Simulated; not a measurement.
**What Nb → Y does to Nb**

Take Nb in the bcc (W type) structure (space group Im-3m, No. 229; a = 3.303 Å) as the base.

The change: full substitution Nb → Y; the structure is relaxed again.

Method: plane-wave PAW DFT at the r2SCAN level (unnamed code 500 eV), spin-orbit coupling left out. Settings: 16×16×16 k-points, 0.05 eV Fermi–Dirac smearing, for the changed cell.

```
quantity                                  base          changed      shift
-----------------------------  ---------------  ---------------  ---------
lattice parameter a                    3.303 Å          4.066 Å  +0.7636 Å
space group                    Im-3m (No. 229)  Im-3m (No. 229)          –
shortest interatomic distance          2.860 Å          3.522 Å  +0.6613 Å
band gap                                  zero             zero          –
```

Final structure:

```
CELL_PARAMETERS angstrom
     -2.03316     2.03316     2.03316
      2.03316    -2.03316     2.03316
      2.03316     2.03316    -2.03316
ATOMIC_POSITIONS crystal
  Y  0.00000 0.00000 0.00000
```

Cost of the final run for the changed cell (without the relaxation): very roughly 50 core-seconds.

Stability against distortions was not tested. Bcc is the high-temperature form of Y, which is hcp at room temperature. The final runs are not spin-polarised. Y has a high density of states at the Fermi level and may be magnetic at this level.
